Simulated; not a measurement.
**AgInTe2: strain along the normal**

AgInTe2 (chalcopyrite, I-42d, 31.884 Å³/atom and stress up to 0.01 GPa in the relaxed cell, c along z) under an equal strain ε in the (001) plane with the normal axis free, as in a coherent film. LDA in a plane-wave DFT program (PAW, default set), 420 eV, 7×7×7 Γ-centred mesh, Fermi-Dirac smearing 0.05 eV; ions are relaxed, or left where forces stay under 0.02 eV/Å, within the symmetry of each cell.

Here s stands for strain and y for normal strain.

```
strain (%)  normal strain (%)
----------  -----------------
-1.50                    2.09
-0.75                    1.03
0.00                     0.00
0.75                    -1.05
1.50                    -2.11
3.00                        ?
```

Problem. Fit y against s with a straight line, and predict the withheld value at s = 3.00.

Solution. Means: s 0, y -0.008. About the means, the sum of products is -7.8600 and the sum of squares of s is 5.6250; the slope is their ratio. Least squares gives y = -0.008 - 1.3973·s. Residuals (row less fit): 0.002, -0.010, 0.008, 0.006, -0.006; standard error 0.009 (degrees of freedom: 3). The slope, -1.397 ± 0.004, is the elastic response of the normal axis, −2C13/C33. At the withheld row, y = -0.008 - 1.3973 × 3.00 = -4.200%. The calculation gives -4.29%, 0.090% below the prediction (1.4 % of the range of y, the withheld value included). The row lies outside the fitted rows, so this is an extrapolation. From the scatter of the fitted rows alone, a prediction at this place has a standard error of 0.015%, so the miss is 6.0 times that.

A polynomial of degree 2 through the 8 other runs of the series gives -4.27 there, so most of the miss is curvature that the fit leaves out. This level leaves no gap over 0.05 eV at strain -1.50, 0.00, 0.75, 1.50 %. The start is a measured cell from the literature; how it stands against other phases or cation orders wasn't checked. Spin-orbit coupling is left out, which can shift these values for the heavy elements here. Rows are the converged runs of the series near zero and its far end; series whose fitted rows scatter by over a few per cent of the range, as at a crossing or softening among them, aren't shown in this form, nor equations of state whose B0' disagrees with the runs' pressures. Most that stay on the fit to the last digits aren't either.
